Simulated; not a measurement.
```yaml
crystal:
  lattice:
    - [3.38260, 0.00000, 0.00000]
    - [-1.69130, 2.92942, 0.00000]
    - [0.00000, 0.00000, 6.19425]
  atoms:
    - { symbol: Ta, position: [0.00000, 0.00000, 0.00000] }
    - { symbol: S, position: [0.33333, 0.66667, 0.24430] }
    - { symbol: S, position: [0.66667, 0.33333, 0.75570] }
```

The cell was generated from a structure type, relaxed within its symmetry, and need not be the phase found at ambient conditions. Spin-orbit coupling is not included.

**Question.** Is this relaxed cell dynamically stable according to harmonic phonons (finite displacements on a 6×6×4 mesh, r2SCAN density-functional theory (plane waves, PAW), k mesh 12×12×8, methfessel-paxton smearing of 0.15 eV)? If not, where is the strongest instability?

**Answer.** No. The softest mode is 64i cm⁻¹ at q = (0.000, 0.333, -0.250) in fractions of the reciprocal vectors of this cell, and 90 of the 144 wave vectors of the mesh carry a mode beyond 15i cm⁻¹.

The PAW data sets were generated under PBE and serve the other functionals too.

The program is a code for electronic structure.
